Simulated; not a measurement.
## InP: response to strain

Base system: InP in the zinc blende structure (space group F-43m, No. 216; a = 5.8784 Å). Axes: x, y, z lie along the cube axes.

Strains are applied to the cell and any free atomic positions relax.

All numbers come from plane-wave PAW DFT at the PBEsol level (unnamed code 420 eV), no SOC.

Notes on the quantities. energy relative to the base: free energy F; pressure: mean of the normal stresses, compression positive.

| change | band gap | energy relative to the base | electron mass | pressure | shortest interatomic distance |
|---|---|---|---|---|---|
| base | 0.57 eV | 0 meV/atom | 0.046 mₑ (at Γ) | 0.00 GPa | 254.5 pm |
| uniaxial strain ε_zz = −3.00 % | 0.64 eV | +6.9 meV/atom | 0.052 mₑ along z, 0.059 mₑ across (at Γ) | 2.15 GPa | 252.0 pm |
| uniaxial strain ε_zz = −2.00 % | ___ | +3.0 meV/atom | ___ | ___ | ___ |
| uniaxial strain ε_zz = −1.50 % | 0.60 eV | +1.7 meV/atom | 0.048 mₑ along z, 0.052 mₑ across (at Γ) | 1.04 GPa | 253.3 pm |
| uniaxial strain ε_zz = −0.50 % | 0.58 eV | +0.2 meV/atom | 0.048 mₑ (at Γ) | 0.34 GPa | 254.1 pm |
| uniaxial strain ε_zz = +0.50 % | 0.53 eV | +0.2 meV/atom | 0.044 mₑ (at Γ) | -0.33 GPa | 255.0 pm |
| uniaxial strain ε_zz = +1.00 % | 0.50 eV | +0.7 meV/atom | 0.044 mₑ along z, 0.041 mₑ across (at Γ) | -0.65 GPa | 255.4 pm |
| uniaxial strain ε_zz = +1.50 % | 0.46 eV | +1.7 meV/atom | 0.043 mₑ along z, 0.038 mₑ across (at Γ) | -0.97 GPa | 255.8 pm |
| uniaxial strain ε_zz = +2.00 % | 0.43 eV | +3.0 meV/atom | 0.041 mₑ along z, 0.036 mₑ across (at Γ) | -1.27 GPa | 256.3 pm |
| uniaxial strain ε_zz = +2.50 % | 0.39 eV | +4.6 meV/atom | 0.040 mₑ along z, 0.033 mₑ across (at Γ) | -1.57 GPa | 256.7 pm |

### Question
What belongs in the blanks?

### Answer

- uniaxial strain ε_zz = −2.00 %, band gap: 0.61 eV
- uniaxial strain ε_zz = −2.00 %, electron mass: 0.050 mₑ along z, 0.055 mₑ across (at Γ)
- uniaxial strain ε_zz = −2.00 %, pressure: 1.40 GPa
- uniaxial strain ε_zz = −2.00 %, shortest interatomic distance: 252.9 pm

Effective masses come from finite differences of ±0.01 Å⁻¹. No phonon test of stability was made.
